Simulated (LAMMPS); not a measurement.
One fault surface with several potentials: a slab of CdTe (zinc blende) cut on the (111) shuffle set plane, one half shifted rigidly along [1-10] and [11-2] of the cubic cell, atoms relaxed along the normal alone.

Potentials compared:
- CdTe.sw: classical force field (static), pair style sw, file CdTe.sw (LAMMPS); Wang, Stroud and Markworth, Phys Rev B, 40, 3129 (1989).
- CdTeZnSeHgS0.sw: classical force field (static), pair style sw, file CdTeZnSeHgS0.sw (LAMMPS); Zhou, Ward, Martin, van Swol, Cruz-Campa, and D. Zubia, Phys. Rev. B, 88, 085309 (2013).
- bond-order CdTe.bop.table: classical force field (static), pair style bop, file CdTe.bop.table (LAMMPS); Ward, Zhou, Wong, Doty, and Zimmerman, Phys Rev B, 85, 115206 (2012)
- bond-order CdTeSe.bop.table: classical force field (static), pair style bop, file CdTeSe.bop.table (LAMMPS); Zhou, Foster, van Swol, Martin, and Wong, J. Phys. Chem., 118, 20661 (2014)
- bond-order CdZnTe_v2.bop.table: classical force field (static), pair style bop, file CdZnTe_v2.bop.table (LAMMPS); Ward, Zhou, Wong, and Doty, J. Mol. Model., 19, 5469 (2013)

```json
[
 {"potential": "bond-order CdTe.bop.table", "largest along the first shift": "589 mJ/m²", "largest on the surface": "812 mJ/m²"},
 {"potential": "bond-order CdTeSe.bop.table", "largest along the first shift": "604 mJ/m²", "largest on the surface": "769 mJ/m²"},
 {"potential": "bond-order CdZnTe_v2.bop.table", "largest along the first shift": "604 mJ/m²", "largest on the surface": "769 mJ/m²"},
 {"potential": "CdTe.sw", "largest along the first shift": "446 mJ/m²", "largest on the surface": "544 mJ/m²"},
 {"potential": "CdTeZnSeHgS0.sw", "largest along the first shift": "568 mJ/m²", "largest on the surface": "675 mJ/m²"}
]
```
